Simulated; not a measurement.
Take GaP in the zinc blende structure (space group F-43m, No. 216; a = 5.506 Å) as the base. Axes: x, y, z lie along the cube axes.

Level of theory: PBE, PAW, cutoff 420 eV, no SOC.

Strains are applied to the cell and any free atomic positions relax; under biaxial strain the out-of-plane vector relaxes too.

One change was made to it. Results:

| quantity | base | after |
|---|---|---|
| pressure (mean of the normal stresses, compression positive) | 0.01 GPa | 0.46 GPa |
| valence-band top at Γ (three highest levels, from the VBM) | 0.00, 0.00, 0.00 eV | 0.00, 0.00, -0.05 eV |
| band gap | 1.58 eV | 1.58 eV |

Question: Which of these changes matches the shifts?
A) biaxial strain −1.50 %, plane normal [001], relaxed out of plane
B) biaxial strain +1.00 %, plane normal [001], relaxed out of plane
C) biaxial strain −0.50 %, plane normal [001], relaxed out of plane

Answer: C, biaxial strain −0.50 %, plane normal [001], relaxed out of plane. For comparison, the band gap in the other runs: biaxial strain +1.00 %, plane normal [001], relaxed out of plane gives 1.42 eV; biaxial strain −1.50 %, plane normal [001], relaxed out of plane gives 1.49 eV.

Semilocal Kohn–Sham gaps tend to fall short of experiment. Whether these cells are dynamically stable was not tested.
